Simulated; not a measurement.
Take BaTe in the rock salt structure (space group Fm-3m, No. 225; a = 6.9414 Å) as the base. Axes: x, y, z lie along the cube axes.

Levels (PAW): PBEsol (420 eV, spin-orbit coupling left out); HSE06 (420 eV, spin-orbit coupling left out).

Its gap is 1.46 eV with PBEsol and 2.23 eV with HSE06.

Modification: compressive biaxial strain of 4.42 % in the plane normal to [110], as in epitaxy on a mismatched substrate; the out-of-plane cell vector and the atoms relax.

With PBEsol the gap becomes 1.22 eV.

Task: If the HSE06 correction stayed the same, what would the HSE06 gap be, and what does the HSE06 run give?

Result: A rigid correction of +0.77 eV gives 1.99 eV. The HSE06 run gives 1.97 eV, so the two effects roughly add.

Single points use the geometry relaxed with PBEsol. HSE06 was sampled on its mesh, a few special points and the semilocal edge points, so its gap is an upper bound. With Te present, leaving out spin-orbit coupling can change the band edges. Whether these cells are dynamically stable was not tested.
